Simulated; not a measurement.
Take MgB₂ (space group P6/mmm, No. 191; relaxed with 0.1 eV smearing) as the base.

```
MgB2
1.0
    3.06402     0.00000     0.00000
   -1.53201     2.65352     0.00000
    0.00000     0.00000     3.49767
Mg B
1 2
Cartesian
  0.00000   0.00000   0.00000
  1.53201   0.88451   1.74883
  0.00000   1.76901   1.74883
```

Cartesian axes are those of the cell as printed.

Level of theory: PBEsol, scalar-relativistic without spin-orbit coupling.

It is then changed as follows: the cell is compressed by 1.00 % along x with no lateral relaxation, atoms relaxed at fixed cell.

Task: Predict the stress tensor and what it implies for the stiffness.

Result: Stress of the strained cell less that of the base (GPa, compression positive):
```
    4.4     0.0     0.0
    0.0     0.7     0.0
    0.0     0.0     0.4
```

Then −Δσ_ii/ε with ε = -0.0100 gives relaxed-ion elastic constants: C11 ≈ 440 GPa, C12 ≈ 67 GPa and C13 ≈ 39 GPa.

No phonon test of stability was made. All final runs are without spin polarisation.
